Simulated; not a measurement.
Cell of antimonene on antimonene (facing Sb atop Sb, which symmetry holds and which is mostly a maximum against sliding; antimonene a predicted or substrate-bound sheet, here free), with its geometry taken from a PBE+D3(BJ) run:

```yaml
crystal:
  lattice:
    - [4.06908, 0.00000, 0.00000]
    - [-2.03454, 3.52392, 0.00000]
    - [0.00000, 0.00000, 24.63000]
  atoms:
    - { symbol: Sb, position: [0.33333, 0.66667, 0.35245] }
    - { symbol: Sb, position: [0.66667, 0.33333, 0.41951] }
    - { symbol: Sb, position: [0.66667, 0.33333, 0.58049] }
    - { symbol: Sb, position: [0.00000, 0.00000, 0.64755] }
```

All values below come from r2SCAN (plane waves to 500 eV, PAW). Spin–orbit coupling is left out. Its k-point mesh 9×9×1, Fermi–Dirac width 0.01 eV. A dipole correction is on.

Problem. Give the plane-averaged electrostatic potential energy of an electron along the normal (the smooth PAW potential), about its mean over the cell, from 5 Å under the lowest atom to 5 Å over the highest.

Solution. 
```
z (Å) | V (eV)
    3.695 | ############################## 2.75
    3.831 | ############################## 2.75
    3.968 | ############################## 2.75
    4.105 | ############################## 2.75
    4.242 | ############################## 2.75
    4.379 | ############################## 2.75
    4.516 | ############################## 2.75
    4.652 | ############################## 2.75
    4.789 | ############################## 2.75
    5.063 | ############################## 2.75
    5.200 | ############################## 2.75
    5.337 | ############################## 2.75
    5.473 | ############################## 2.74
    5.610 | ############################## 2.74
    5.747 | ############################## 2.73
    5.884 | ############################## 2.73
    6.021 | ############################## 2.71
    6.157 | ############################## 2.70
    6.294 | ############################## 2.67
    6.431 | ############################## 2.64
    6.568 | ############################## 2.58
    6.705 | ############################# 2.51
    6.842 | ############################# 2.40
    6.979 | ############################ 2.25
    7.115 | ############################ 2.02
    7.252 | ########################### 1.70
    7.526 | ######################## 0.60
    7.663 | ##################### -0.38
    7.800 | ################# -1.66
    7.936 | ############# -3.08
    8.073 | ######### -4.41
    8.210 | ###### -5.50
    8.347 | ### -6.33
    8.484 | # -6.89
    8.620 |  -7.23
    8.757 |  -7.38
    8.894 |  -7.37
    9.031 |  -7.25
    9.168 | # -7.05
    9.305 | # -6.89
    9.441 | ## -6.82
    9.578 | ## -6.82
    9.715 | # -6.89
    9.989 |  -7.25
   10.126 |  -7.38
   10.262 |  -7.38
   10.399 |  -7.22
   10.536 | # -6.88
   10.673 | ### -6.30
   10.810 | ###### -5.47
   10.947 | ######### -4.37
   11.084 | ############# -3.05
   11.220 | ################# -1.64
   11.357 | ##################### -0.38
   11.494 | ######################## 0.56
   11.631 | ######################### 1.19
   11.768 | ########################### 1.62
   11.905 | ########################### 1.90
   12.041 | ############################ 2.09
   12.178 | ############################ 2.19
   12.452 | ############################ 2.19
   12.589 | ############################ 2.09
   12.726 | ########################### 1.90
   12.862 | ########################### 1.62
   12.999 | ######################### 1.19
   13.136 | ######################## 0.56
   13.273 | ##################### -0.38
   13.410 | ################# -1.64
   13.546 | ############# -3.05
   13.683 | ######### -4.37
   13.820 | ###### -5.47
   13.957 | ### -6.30
   14.094 | # -6.88
   14.231 |  -7.22
   14.367 |  -7.38
   14.504 |  -7.38
   14.641 |  -7.25
   14.915 | # -6.89
   15.052 | ## -6.82
   15.188 | ## -6.82
   15.325 | # -6.89
   15.462 | # -7.05
   15.599 |  -7.25
   15.736 |  -7.37
   15.873 |  -7.38
   16.009 |  -7.23
   16.146 | # -6.89
   16.283 | ### -6.33
   16.420 | ###### -5.50
   16.557 | ######### -4.41
   16.694 | ############# -3.08
   16.831 | ################# -1.66
   16.967 | ##################### -0.38
   17.104 | ######################## 0.60
   17.378 | ########################### 1.70
   17.515 | ############################ 2.02
   17.651 | ############################ 2.25
   17.788 | ############################# 2.40
   17.925 | ############################# 2.51
   18.062 | ############################## 2.58
   18.199 | ############################## 2.64
   18.336 | ############################## 2.67
   18.473 | ############################## 2.70
   18.609 | ############################## 2.71
   18.746 | ############################## 2.73
   18.883 | ############################## 2.73
   19.020 | ############################## 2.74
   19.157 | ############################## 2.74
   19.294 | ############################## 2.75
   19.430 | ############################## 2.75
   19.567 | ############################## 2.75
   19.841 | ############################## 2.75
   19.978 | ############################## 2.75
   20.114 | ############################## 2.75
   20.251 | ############################## 2.75
   20.388 | ############################## 2.75
   20.525 | ############################## 2.75
   20.662 | ############################## 2.75
   20.799 | ############################## 2.75
   20.936 | ############################## 2.75
```
